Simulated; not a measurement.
Mg on the 1x1 (0001) surface of hexagonal WC (cut with top plane W), one in a 2x2 cell, energies for each (29.6 Å²). Energies are against an atom of hcp Mg, without zero-point or thermal terms; each row is named by its start.

Host crystal: hexagonal WC, a metal or without a clear band gap (PBE).

Computed with PBE (plane waves to 420 eV, PAW).

Set-up: 29 atoms, 8.4 Å thick at the start under the adsorbate (thin: gaps and levels are the slab's own); mesh 6x6x1; 0.1 eV smearing; dipole correction on; 12 atoms held, the rest relaxed; each run with such symmetry as its start has; no spin, no spin-orbit, no U, no dispersion correction.

A negative adsorption energy means that the adsorbate is more stable on the surface than in its reference. Starts that drift may end in the same place. Heights count from the host atoms within 0.3 Å of the top one.

```tsv
starting site	E_ads (eV)	height (Å)	nearest host atom (Å)	bonded to	Δ work function (eV)	lateral drift (Å)
top W	0.32	2.66	W 2.67	W	-1.81	0.0
over C at depth 1.4 Å	…	2.39	W 2.93	3 W	-1.73	0.0
hollow W-W-W	0.04	2.37	W 2.91	3 W	-1.80	0.0
bridge W-W (span 2.9 Å)	0.04	2.37	W 2.90	3 W	-1.80	0.8
```

Complete the blanks.


- over C at depth 1.4 Å, E_ads (eV): 0.12
